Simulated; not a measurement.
Start from InSe in the beta-GaS type structure (space group P6_3/mmc, No. 194; a = 3.953 Å, c = 16.309 Å; layered, stacked along the Cartesian z axis).

Calculations: Kohn–Sham DFT with the PBEsol-D3(BJ) functional, run with PAW and 420 eV plane waves, spin-orbit coupling left out, earlier PAW set.

Base values:

The volume per atom is 27.59 Å³.

Now apply this change: the Se–In–In–Se layers are cut through their In–In bonds, and the In–Se half-layers are stacked all the same way up, as a hypothetical crystal without In–In bonds (two half-layers a cell, second shifted by a/√3 one way, start P3m1; a/√3 is a third of the long diagonal of a hexagonal layer's cell, and shifts in brackets are in units of the in-plane vectors) and relaxed.

Starting cell:

```
CELL_PARAMETERS angstrom
     -1.97647    -3.42335     0.00000
     -1.97647     3.42335     0.00000
      0.00000     0.00000    -8.22141
ATOMIC_POSITIONS crystal
  Se 0.33333 0.66667 0.00000
  In 0.66667 0.33333 0.84262
  Se 0.66667 0.33333 0.50000
  In 0.00000 0.00000 0.34262
```

Problem. What does the calculation give for the volume per atom after the change?

Solution. The volume per atom falls by 0.27 Å³ (27.59 Å³ → 27.32 Å³).

Problem. How does this affect the energy relative to the base?

Solution. The energy goes up by 0.11 eV/atom (to 0.01 eV only: unlike meshes or grids).

Stability against distortions was not tested. All final runs are without spin polarisation.
